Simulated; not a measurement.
**Cr2GaC under a change: ↑↓↑↓↑↓↑↓ start, q = (0, 0, 1/2), 16 atoms**

Take Cr2GaC (space group P6_3/mmc, No. 194; a = 2.8316 Å, c = 12.3827 Å; non-magnetic; a cell from a computed database, its experimental status unchecked) as the base.

It is then changed as follows: the moments start antiparallel in the pattern ↑↓↑↓↑↓↑↓ in a 16-atom cell (cell doubled with q = (0, 0, 1/2) in the reciprocal basis of the base), and the cell is relaxed again.

Method: DFT with PBEsol, PAW potentials and a 420 eV plane-wave cutoff, scalar-relativistic without spin-orbit coupling. k-mesh 19×19×4 (Γ-centred); smearing 0.05 eV (Fermi–Dirac).

The volume per atom is still 10.75 Å³ and the lattice parameter a stays 2.832 Å. The c/a ratio is still 4.373 and the space group (of the atoms, moments ignored) stays P6_3/mmc (No. 194). The shortest interatomic distance is still 1.944 Å and the energy stays essentially unchanged (to 0.01 eV). The band gap remains zero.

Cost of the whole job for the changed cell (relaxation, final SCF and bands): about 14 core-minutes (a rough figure).

Whether these cells are dynamically stable was not tested. Seeded moments were not kept for ↑↓↑↓↑↓↑↓ start, q = (0, 0, 1/2), 16 atoms and the base. All final runs are without spin polarisation.
